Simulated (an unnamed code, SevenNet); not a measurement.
## Enthalpy of formation of ZrAl₃ (I4/mmm, No. 139): levels of theory against measurement

Reference value: -0.502 ± 0.01 eV/atom (measured, 298 K, copied from a table, unchecked, not corrected to a static lattice; as tabulated in Wang et al. (2021), doi:10.1038/s41598-021-94550-5).

**Question.** What do SevenNet-l3i5, LDA, BLYP, PBE, PBEsol, revPBE, PBE-D3(BJ), PBE-D4, PBEsol-D3(BJ), rVV10, HSE06, PBE0 give, and how far is each from the reference?

**Answer.** 
```csv
level (code),value (eV/atom),difference (eV/atom)
SevenNet-l3i5,-0.502,0.000
LDA (unnamed code),-0.515,-0.013
BLYP (unnamed code),-0.479,+0.023
PBE (unnamed code),-0.489,+0.013
PBEsol (unnamed code),-0.503,-0.001
revPBE (unnamed code),-0.483,+0.019
PBE-D3(BJ) (unnamed code),-0.507,-0.005
PBE-D4 (unnamed code),-0.490,+0.012
PBEsol-D3(BJ) (unnamed code),-0.517,-0.015
rVV10 (unnamed code),-0.478,+0.024
HSE06 (unnamed code),-0.562,-0.060
PBE0 (unnamed code),-0.583,-0.081
```

Any of these levels can be the nearest once the reference is moved by up to 0.100 eV/atom (a margin picked here for doubts on the reference and the settings, and for temperature and zero-point motion) and values within 0.010 eV/atom count as equal. Within 0.2 eV/atom: SevenNet-l3i5, LDA, BLYP, PBE, PBEsol, revPBE, PBE-D3(BJ), PBE-D4, PBEsol-D3(BJ), rVV10, HSE06, PBE0.

The measured value isn't corrected to a static lattice, so vibrations enter the comparison.  Each level is taken at its own relaxed cell. Cutoffs and k meshes differ between the levels. The unnamed code's density-functional and Hartree–Fock values are scalar-relativistic unless marked +SOC, with PAW data made under PBE.

Machine-learned potentials (SevenNet-l3i5) are trained on DFT data: a solid inside that data is no test of them.

Differences are worked out from the printed values.

The unnamed code is a program for electronic structure.
